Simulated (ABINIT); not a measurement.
Input and output of a self-consistent single point for Li2S (Fm-3m, 3 atoms in the cell) (ABINIT)

Computed with PBE, PAW (JTH v2.0 PBE PAW) (plane waves; ABINIT).

Input:

```
# Li2S, JTH v2.0 PBE PAW
pp_dirpath "./"
pseudos "Li.GGA_PBE-JTH.xml, S.GGA_PBE-JTH.xml"
acell 3*1.0 Angstrom
rprim
        -0.0000000000    2.8351700000    2.8351700000
         2.8351700000    0.0000000000    2.8351700000
         2.8351700000    2.8351700000    0.0000000000
natom 3
ntypat 2
znucl 3 16
typat 1 1 2
xred
         0.7500000000    0.7500000000    0.7500000000
         0.2500000000    0.2500000000    0.2500000000
         0.0000000000    0.0000000000    0.0000000000
ecut 571 eV
pawecutdg 1143 eV
pawxcdev 0
ixc 11
occopt 3
tsmear 0.00073499
nband 11
kptopt 1
ngkpt 7 7 7
nshiftk 1
shiftk 0 0 0
nstep 60
tolvrs 1.0e-12
prtwf 0
prtden 0
prtvol 1
enunit 2
```

Log, with long lists cut:

```
 Symmetries : space group Fm -3 m (#225); Bravais cF (face-center cubic)

 -outvars: echo values of preprocessed input variables --------
            acell      1.8897261329E+00  1.8897261329E+00  1.8897261329E+00 Bohr
             ecut      2.09838648E+01 Hartree
           enunit           2
              ixc          11
         kptrlatt        7    0    0      0    7    0      0    0    7
          kptrlen      5.30384729E+01
            natom           3
            nband          11
            ngfft          32      32      32
          ngfftdg          48      48      48
             nkpt          20
            nstep          60
             nsym          48
           ntypat           2
           occopt           3
        pawecutdg      4.20044789E+01 Hartree
         pawxcdev           0
            rprim     -0.0000000000E+00  2.8351700000E+00  2.8351700000E+00
                       2.8351700000E+00  0.0000000000E+00  2.8351700000E+00
                       2.8351700000E+00  2.8351700000E+00  0.0000000000E+00
          spgroup         225
           tolvrs      1.00000000E-12
           tsmear      7.34990000E-04 Hartree
            typat      1  1  2
           useylm           1
             xred      7.5000000000E-01  7.5000000000E-01  7.5000000000E-01
                       2.5000000000E-01  2.5000000000E-01  2.5000000000E-01
                       0.0000000000E+00  0.0000000000E+00  0.0000000000E+00
            znucl        3.00000   16.00000

== DATASET  1 ==================================================================

 Exchange-correlation functional for the present dataset will be:
  GGA: Perdew-Burke-Ernzerhof functional - ixc=11
 Citation for XC functional:
  J.P.Perdew, K.Burke, M.Ernzerhof, PRL 77, 3865 (1996)

 Real(R)+Recip(G) space primitive vectors, cartesian coordinates (Bohr,Bohr^-1):
 R(1)=  0.0000000  5.3576948  5.3576948  G(1)= -0.0933237  0.0933237  0.0933237
 R(2)=  5.3576948  0.0000000  5.3576948  G(2)=  0.0933237 -0.0933237  0.0933237
 R(3)=  5.3576948  5.3576948  0.0000000  G(3)=  0.0933237  0.0933237 -0.0933237
 Unit cell volume ucvol=  3.0758412E+02 bohr^3
 Angles (23,13,12)=  6.00000000E+01  6.00000000E+01  6.00000000E+01 degrees

 Coarse grid specifications (used for wave-functions):

 getcut: wavevector=  0.0000  0.0000  0.0000  ngfft=  32  32  32
         ecut(hartree)=     20.984   => boxcut(ratio)=   2.04809

 Fine grid specifications (used for densities):

 getcut: wavevector=  0.0000  0.0000  0.0000  ngfft=  48  48  48
         ecut(hartree)=     42.004   => boxcut(ratio)=   2.17138

   1.76172867E+02                                ecore*ucvol(ha*bohr**3)

_setup2: Arith. and geom. avg. npw (full set) are    1413.251    1413.236

--- !BeginCycle
solver: {iscf: 17, nstep: 60, nline: 4, wfoptalg: 10, }
tolerances: {tolvrs: 1.00E-12, }
...

     iter   Etot(hartree)      deltaE(h)  residm     nres2
 ETOT  1  -25.488906391052    -2.549E+01 9.932E-01 3.483E+00
 ETOT  2  -25.515639189344    -2.673E-02 2.205E-02 5.234E-01
 ETOT  3  -25.515076068024     5.631E-04 1.926E-03 1.801E-01
 ETOT  4  -25.515377609040    -3.015E-04 1.195E-03 5.115E-03
 ETOT  5  -25.515446016476    -6.841E-05 1.629E-04 4.256E-04
 ETOT  6  -25.515452415948    -6.399E-06 2.893E-04 2.586E-05
   [... 2 lines left out ...]
 ETOT  9  -25.515452680885    -6.286E-10 1.266E-04 6.511E-09
 ETOT 10  -25.515452680890    -4.956E-12 5.505E-05 3.929E-10
 ETOT 11  -25.515452680890     1.883E-13 4.948E-05 2.635E-11
 ETOT 12  -25.515452680890     6.999E-13 2.181E-05 1.907E-12
 ETOT 13  -25.515452680889     1.030E-13 1.943E-05 9.352E-14

 At SCF step   13       nres2   =  9.35E-14 < tolvrs=  1.00E-12 =>converged.

 Cartesian components of stress tensor (hartree/bohr^3)
  sigma(1 1)= -1.67734695E-05  sigma(3 2)=  0.00000000E+00
  sigma(2 2)= -1.67734695E-05  sigma(3 1)=  0.00000000E+00
  sigma(3 3)= -1.67734695E-05  sigma(2 1)=  0.00000000E+00

 ----iterations are completed or convergence reached----

 reduced coordinates (array xred) for    3 atoms
       0.750000000000      0.750000000000      0.750000000000
       0.250000000000      0.250000000000      0.250000000000
       0.000000000000      0.000000000000      0.000000000000
 cartesian forces (eV/Angstrom) at end:
    1     -0.00000000000000    -0.00000000000000     0.00000000000000
    2      0.00000000000000     0.00000000000000    -0.00000000000000
    3     -0.00000000000000     0.00000000000000     0.00000000000000
 frms,max,avg= 8.4416979E-29 1.8844190E-28   0.000E+00  0.000E+00  0.000E+00 e/A
 length scales=  1.889726132886  1.889726132886  1.889726132886 bohr
              =  1.000000000000  1.000000000000  1.000000000000 angstroms
 Fermi (or HOMO) energy (hartree) =   0.10342   Average Vxc (hartree)=  -0.31173
 Eigenvalues (hartree) for nkpt=  20  k points:
 kpt#   1, nband= 11, wtk=  0.00292, kpt=  0.0000  0.0000  0.0000 (reduced coord)
  -1.57769   -1.57592   -0.36314    0.04356    0.04356    0.04356    0.20252    0.27201
   0.27201    0.27201    0.45384
      occupation numbers for kpt#   1
   2.00000    2.00000    2.00000    2.00000    2.00000    2.00000    0.00000    0.00000
   0.00000    0.00000    0.00000
 prteigrs : prtvol=0 or 1, do not print more k-points.

 Fermi (or HOMO) energy (eV) =   2.81414   Average Vxc (eV)=  -8.48249
 Eigenvalues (   eV  ) for nkpt=  20  k points:
 kpt#   1, nband= 11, wtk=  0.00292, kpt=  0.0000  0.0000  0.0000 (reduced coord)
 -42.93100  -42.88288   -9.88165    1.18534    1.18534    1.18534    5.51080    7.40168
   7.40168    7.40168   12.34972
 prteigrs : prtvol=0 or 1, do not print more k-points.

--- !EnergyTerms
comment             : Components of total free energy in Hartree
kinetic             :  7.63137431930902E+00
hartree             :  4.17276872784267E+00
xc                  : -5.01370196651455E+00
Ewald energy        : -1.51621706472975E+01
psp_core            :  5.72763198692624E-01
local_psp           : -1.15656726674216E+01
spherical_terms     : -6.15081357266887E+00
internal            : -2.55154526080582E+01
'-kT*entropy'       :  3.76319665007429E-16
total_energy        : -2.55154526080582E+01
total_energy_eV     : -6.94310775279511E+02
...

-Cartesian components of stress tensor (GPa)         [Pressure=  4.9349E-01 GPa]
- sigma(1 1)= -4.93492426E-01  sigma(3 2)=  0.00000000E+00
- sigma(2 2)= -4.93492426E-01  sigma(3 1)=  0.00000000E+00
- sigma(3 3)= -4.93492426E-01  sigma(2 1)=  0.00000000E+00

 Calculation completed.
```

The run converged in 13 iterations.

The starting cell comes from a database of computed structures (which also holds hypothetical and non-ambient phases and stackings), without a prior relaxation at this level.
